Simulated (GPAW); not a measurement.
**Input and output of a self-consistent single point for CsI (P1, 2 atoms in the cell) (GPAW)**

Computed with PBE, GPAW PAW datasets PBE (gpaw-data 1.0.1) (plane waves; GPAW 25.7.0).

Input as run:

```python
from ase import Atoms
from ase.units import GPa
from gpaw import GPAW, PW, FermiDirac

atoms = Atoms(['Cs', 'I'],
              cell=[[4.665210, 0.000000, 0.000000],
                    [0.000000, 4.665210, 0.000000],
                    [0.000000, 0.000000, 4.665210]],
              scaled_positions=[[-0.002168, -0.003673, -0.000298],
                                [0.502168, 0.503673, 0.500298]],
              pbc=True)

calc = GPAW(mode=PW(600),
            xc='PBE',
            kpts=(5, 5, 5),
            occupations=FermiDirac(0.05),
            nbands=-6,
            convergence={'density': 1e-05, 'bands': -4},
            symmetry={'symmorphic': False, 'tolerance': 0.0005},
            maxiter=150,
            txt='-')

atoms.calc = calc

energy = atoms.get_potential_energy()
print('Energy (eV):', round(energy, 6))
forces = atoms.get_forces()
print('Forces (eV/Ang):')
print(forces.round(5))
stress = atoms.get_stress()
print('Stress (GPa, Voigt):', (stress / GPa).round(4))
```

Log, with long lists cut:

```
Input parameters:
  convergence: {bands: -4,
                density: 1e-05}
  kpts: [5 5 5]
  maxiter: 150
  mode: {ecut: 600.0,
         name: pw}
  nbands: -6
  occupations: {fixmagmom: False,
                name: fermi-dirac,
                width: 0.05}
  symmetry: {symmorphic: False,
             tolerance: 0.0005}
  xc: PBE

species:
  Cs:
    name: Caesium
    Z: 55.0
    valence: 9
    core: 46
    charge: 0.0
    file: Cs.PBE.gz

    # Using partial waves for Cs as LCAO basis

  I:
    name: Iodine
    Z: 53.0
    valence: 7
    core: 46
    charge: 0.0
    file: I.PBE.gz

    # Using partial waves for I as LCAO basis

Reference energy: -405340.872152  # eV

Spin-paired calculation

Convergence criteria:
 Maximum [total energy] change in last 3 cyles: 0.0005 eV / valence electron
 Maximum integral of absolute [dens]ity change: 1e-05 electrons / valence electron
 Maximum integral of absolute [eigenst]ate change: 4e-08 eV^2 / valence electron
 Maximum number of scf [iter]ations: 150

Symmetries present (total): 1
Symmetries with fractional translations: 0
125 k-points: 5 x 5 x 5 Monkhorst-Pack grid
63 k-points in the irreducible part of the Brillouin zone
       k-points in crystal coordinates                weights
   0:     0.00000000    0.00000000    0.00000000          1/125
   1:     0.00000000    0.00000000    0.20000000          2/125
   2:     0.00000000    0.00000000    0.40000000          2/125
   [... 7 lines left out ...]
          ...
  62:     0.40000000    0.40000000    0.40000000          2/125

Wave functions: Plane wave expansion
  Cutoff energy: 600.000 eV
  Number of coefficients (min, max): 3379, 3407
  Pulay-stress correction: 0.000000 eV/Ang^3 (de/decut=0.000000)

Occupation numbers: Fermi-Dirac:
  width: 0.0500  # eV

Eigensolver

Densities:
  Coarse grid: 27*27*27 grid
  Fine grid: 54*54*54 grid
  Total Charge: 0.000000

Density mixing:
  Method: separate
  Backend: pulay
  Linear mixing parameter: 0.05
  old densities: 5
  Damping of long wavelength oscillations: 50

Hamiltonian:
  XC and Coulomb potentials evaluated on a 54*54*54 grid
  External potential:
    NoExternalPotential

XC parameters: PBE with 2 nearest neighbor stencil

Number of atoms: 2
Number of atomic orbitals: 9
Number of bands in calculation: 14
Number of valence electrons: 16
Bands to converge: 10

Density initialized from atomic densities
  9 bands from LCAO basis set
  5 bands from random numbers

Atomic positions and initial magnetic moments

Positions:
   0 Cs    -0.010114   -0.017135   -0.001390    ( 0.0000,  0.0000,  0.0000)
   1 I      2.342719    2.349740    2.333995    ( 0.0000,  0.0000,  0.0000)

Unit cell:
           periodic     x           y           z      points  spacing
  1. axis:    yes    4.665210    0.000000    0.000000    27     0.1728
  2. axis:    yes    0.000000    4.665210    0.000000    27     0.1728
  3. axis:    yes    0.000000    0.000000    4.665210    27     0.1728

  Lengths:   4.665210   4.665210   4.665210
  Angles:   90.000000  90.000000  90.000000

Effective grid spacing dv^(1/3) = 0.1728

     iter     time        total  log10-change:
                         energy   eigst   dens
iter:   1 --:--:--    -5.668701   +0.71
iter:   2 --:--:--    -5.624542   -0.30  -1.24
iter:   3 --:--:--    -5.413814   -0.84  -1.27
iter:   4 --:--:--    -5.416457   -1.59  -1.60
iter:   5 --:--:--    -5.414182c  -1.60  -1.62
iter:   6 --:--:--    -5.409579c  -1.83  -2.04
iter:   7 --:--:--    -5.409850c  -3.07  -2.36
iter:   8 --:--:--    -5.409905c  -3.89  -2.77
iter:   9 --:--:--    -5.409864c  -4.85  -3.03
iter:  10 --:--:--    -5.409894c  -5.41  -2.92
iter:  11 --:--:--    -5.409899c  -5.87  -3.39
iter:  12 --:--:--    -5.409899c  -7.00  -4.13
iter:  13 --:--:--    -5.409899c  -7.51c -4.11
iter:  14 --:--:--    -5.409899c  -7.84c -4.04
iter:  15 --:--:--    -5.409899c  -8.31c -4.10
iter:  16 --:--:--    -5.409899c  -9.23c -4.17
iter:  17 --:--:--    -5.409899c  -8.19c -4.17
iter:  18 --:--:--    -5.409899c  -8.76c -4.20
   [... 2 lines left out ...]
iter:  21 --:--:--    -5.409899c  -8.92c -4.25
iter:  22 --:--:--    -5.409899c  -8.57c -4.35
iter:  23 --:--:--    -5.409899c  -9.84c -4.47
iter:  24 --:--:--    -5.409898c  -8.88c -4.47
iter:  25 --:--:--    -5.409898c  -9.84c -4.95
iter:  26 --:--:--    -5.409898c -10.69c -5.10c

Converged after 26 iterations.

Dipole moment: (0.567598, 0.960788, 0.078054) |e|*Ang

Energy contributions relative to reference atoms: (reference = -405340.872152)

Kinetic:         +6.764471
Potential:       -6.455825
External:        +0.000000
XC:              -5.669894
Entropy (-ST):   -0.000000
Local:           -0.048649
SIC:             +0.000000
--------------------------
Free energy:     -5.409898
Extrapolated:    -5.409898

Showing only first 2 kpts
 Kpt  Band  Eigenvalues  Occupancy
  0     6      2.02097    2.00000
  0     7      2.02103    2.00000
  0     8      5.80998    0.00000
  0     9      6.39318    0.00000

  1     6      1.98296    2.00000
  1     7      1.98321    2.00000
  1     8      6.56100    0.00000
  1     9      6.61992    0.00000

Fermi level: 3.56791

Gap: 3.733 eV
Transition (v -> c):
  (s=0, k=48, n=7, [0.40, 0.00, -0.40]) -> (s=0, k=0, n=8, [0.00, 0.00, 0.00])
Direct/indirect transitions are different
Direct gap: 3.789 eV
Transition at: (s=0, k=0, n=7, [0.00, 0.00, 0.00])
Energy (eV): -5.409898

Forces in eV/Ang:
  0 Cs    0.01074    0.01816    0.00147
  1 I    -0.01075   -0.01818   -0.00148

Stress tensor:
    -0.000242    -0.000023    -0.000002
    -0.000023    -0.000238    -0.000003
    -0.000002    -0.000003    -0.000245
Stress (GPa, Voigt): [-0.0388 -0.0382 -0.0392 -0.0005 -0.0003 -0.0037]
```

The run converged in 26 iterations. GPAW prints stress with tension positive.

The starting cell comes from a database of computed structures (which also holds hypothetical and non-ambient phases and stackings), without a prior relaxation at this level. Its atoms were displaced at random from the sites of space group no. 221. Spin-orbit coupling is off.

Cost on one core of a shared machine: roughly 80 s.
